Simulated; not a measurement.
**Effect of biaxial strain +3.00 %, plane normal [001], relaxed out of plane on Mg2Sn**

The parent structure is Mg$_{2}$Sn (space group Fm-3m, No. 225; a = 6.6638 Å; relaxed with 0.1 eV smearing). Axes: x, y, z lie along the cube axes.

One thing is altered: biaxial strain +3.00 %, plane normal [001], relaxed out of plane (Cartesian); in-plane vectors clamped, the third vector and the atoms free.

Level of theory: LDA, without spin-orbit coupling. k-mesh 15×15×15 (Γ-centred); smearing 0.1 eV (Fermi–Dirac).

```tsv
quantity	base	changed	shift
volume per atom	24.66 Å³	25.58 Å³	+0.92 Å³
space group	Fm-3m (No. 225)	I4/mmm (No. 139)	–
shortest interatomic distance	2.886 Å	2.923 Å	+0.037 Å
energy relative to the base (free energy F)	0 meV/atom	+11 meV/atom	+11 meV/atom
pressure (mean of the normal stresses, compression positive)	0.0 GPa	-1.5 GPa	-1.5 GPa
band gap	zero	zero	–
out-of-plane strain	–	-2.21 %	–
ratio −ε⊥/ε∥	–	0.74	–
mean in-plane stress (compression positive)	–	-2.3 GPa	–
```

Final structure (turned so that z lies along the plane normal):

```
Mg2Sn
1.0
    4.85341     0.00000     0.00000
    0.00000     4.85341     0.00000
    2.42670    -2.42670     3.25820
Mg Sn
2 1
Direct
  0.75000   0.75000   0.50000
  0.25000   0.25000   0.50000
  0.00000   0.00000   0.00000
```

No phonon test of stability was made.
